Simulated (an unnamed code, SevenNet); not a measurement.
For HgSe (P3₂21, No. 154, 6 atoms in the cell; start mp-1018722; a measured phase of this formula has another space group), the machine-learned potential SevenNet-0 (trained on PBE and PBE+U data) gives:

```
Item                              Result
------------------------------  --------
equilibrium lattice constant a   4.419 Å
lattice parameter c             10.133 Å
```

### Question
What does PBEsol (plane waves, PAW; the unnamed code) give for the same quantities?

### Answer

- lattice constant a: 4.260 Å (decreases by 3.6 %)
- lattice parameter c: 9.669 Å (decreases by 4.6 %)

Changes are worked out from the printed values.

Unless a cell is named, each level is at its own relaxed cell (SevenNet-0 28.56, PBEsol 25.32 Å³/atom).

Levels without +SOC leave out spin–orbit coupling, which shifts energies and cells of such heavy elements.

Caveats: the relaxation could not lower the start's symmetry, so the cell can be a saddle point above a distorted one (SevenNet-0). The unnamed code's density-functional and Hartree–Fock values are scalar-relativistic unless marked +SOC, with PAW data made under PBE.

A start named mp-… is a Materials Project structure, which need not be a measured phase.
